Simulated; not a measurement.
Start of a relaxation of (Nb,Ta)N alloy cell Nb5Ta3N8 (rock salt start), prepared with a machine-learned potential:

```
CELL_PARAMETERS angstrom
     -0.00091     4.44202     4.44202
      4.44111     0.00000     4.44111
      4.44111     4.44111     0.00000
ATOMIC_POSITIONS crystal
  Nb 0.00005 0.99998 0.00002
  Ta 0.00000 0.00001 0.49999
  Ta 0.00002 0.49998 0.00002
  Ta 0.99999 0.50000 0.50000
  Nb 0.49997 0.00001 0.99999
  Nb 0.50004 0.99996 0.50005
  Nb 0.50001 0.50003 0.99997
  Nb 0.50006 0.49998 0.50002
  N  0.23387 0.25538 0.25539
  N  0.23831 0.26162 0.75000
  N  0.23834 0.75001 0.26161
  N  0.23831 0.75006 0.75001
  N  0.76161 0.24999 0.24994
  N  0.76164 0.24994 0.73845
  N  0.76161 0.73846 0.24992
  N  0.76616 0.74461 0.74463
```

Computed with PBE (plane waves to 420 eV, PAW). Scalar-relativistic, without spin–orbit coupling; the runs are not spin-polarised. Its k-point mesh 5×5×5, Fermi–Dirac width 0.05 eV.

Held fixed: nothing of the cell; free forces relaxed under 0.03 eV/Å.

Problem. What does it relax into, and how much energy is released?

Solution. The energy falls by 0.757 eV, and the end has space group P1.

```
CELL_PARAMETERS angstrom
     -0.00520     4.45192     4.40192
      4.40330    -0.00403     4.40074
      4.40409     4.45153    -0.00481
ATOMIC_POSITIONS crystal
  Nb 0.01389 0.00449 0.01071
  Ta 0.00144 0.00806 0.47714
  Ta 0.01171 0.47579 0.00777
  Ta 0.97568 0.51050 0.50167
  Nb 0.47804 0.00891 0.99970
  Nb 0.50846 0.97571 0.51142
  Nb 0.49994 0.51010 0.97777
  Nb 0.51052 0.50657 0.51331
  N  0.25181 0.25313 0.26244
  N  0.24969 0.26647 0.72422
  N  0.25663 0.72606 0.26592
  N  0.22114 0.76135 0.75424
  N  0.72985 0.26175 0.25470
  N  0.76575 0.22696 0.75606
  N  0.75935 0.75630 0.22534
  N  0.76611 0.74785 0.75759
```
